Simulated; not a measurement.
## MoTe2: response to strain

Start from MoTe2 (space group P6_3/mmc, No. 194; a = 3.497 Å, c = 13.696 Å; layered, stacked along the Cartesian z axis). Axes: x lies along a and z along c of the hexagonal cell.

Strains are applied to the cell and any free atomic positions relax.

Method: PBE-D3(BJ) (plane waves to 420 eV, PAW, without spin-orbit coupling).

Candidates:
(a) uniaxial strain ε_xx = +0.60 %
(b) uniaxial strain ε_xx = +2.40 %
(c) uniaxial strain ε_xx = +1.80 %
(d) uniaxial strain ε_xx = +1.20 %
(e) uniaxial strain ε_xx = +3.00 %

Notes on the quantities. energy relative to the base: free energy F.

Question: Order them by energy relative to the base, lowest first.

Answer: (a) uniaxial strain ε_xx = +0.60 % (+0.4 meV/atom), (d) uniaxial strain ε_xx = +1.20 % (+1.4 meV/atom), (c) uniaxial strain ε_xx = +1.80 % (+3.1 meV/atom), (b) uniaxial strain ε_xx = +2.40 % (+5.4 meV/atom), (e) uniaxial strain ε_xx = +3.00 % (+8.3 meV/atom)

Whether these cells are dynamically stable was not tested. The program warned that a D3 coordination switch lies within reach, so dispersion energies are less smooth here.

The program is a quantum-chemistry and plane-wave code.
